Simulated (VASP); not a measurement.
MgO: stress against strain

MgO (rock salt, Fm-3m, 9.575 Å³/atom and stress up to 0.24 GPa in the relaxed cell, cube axes along x, y and z) under a strain ε along a cube axis (axis z), the other axes held. PBE in VASP (plane waves, PAW), 600 eV, 12×12×12 Γ-centred mesh, Gaussian smearing 0.05 eV; ions are relaxed, or left where forces stay under 0.02 eV/Å, within the symmetry of each cell. Stress is positive for a compressed cell.

Here s stands for strain and y for stress zz.

| strain (%) | stress zz (GPa) |
|---|---|
| -1.50 | 4.28 |
| -1.00 | 2.68 |
| -0.50 | 1.17 |
| 0.00 | -0.24 |
| 0.50 | -1.57 |
| 1.00 | -2.81 |
| 1.50 | -3.98 |
| 3.00 | ? |

### Question
Fit y against s with a straight line, and predict the withheld value at s = 3.00.

### Answer
Means: s 0, y -0.067. About the means, the sum of products is -19.250 and the sum of squares of s is 7.0000; the slope is their ratio. Least squares gives y = -0.067 - 2.7500·s. Residuals (row less fit): 0.222, -0.003, -0.138, -0.173, -0.128, 0.007, 0.212; standard error 0.179 (degrees of freedom: 5). The slope gives the elastic constant C11 = 275 ± 7 GPa (± standard error of the fit, which holds the terms cut off). At the withheld row, y = -0.067 - 2.7500 × 3.0 = -8.317 GPa. The calculation gives -7.05 GPa, 1.267 GPa above the prediction (11.2 % of the range of y in the table). The row lies outside the fitted rows, so this is an extrapolation. From the scatter of the fitted rows alone, a prediction at this place has a standard error of 0.278 GPa, so the miss is 4.6 times that.

A polynomial of degree 2 through the 12 other runs of the series gives -6.95 there, so most of the miss is curvature that the fit leaves out. Rows are the converged runs of the series near zero and its far end, less any whose ions stayed unrelaxed beside relaxed ones; series whose fitted rows scatter by over a few per cent of the range, as at a crossing or softening among them, aren't shown in this form. Most that stay on the fit to the last digits aren't either.
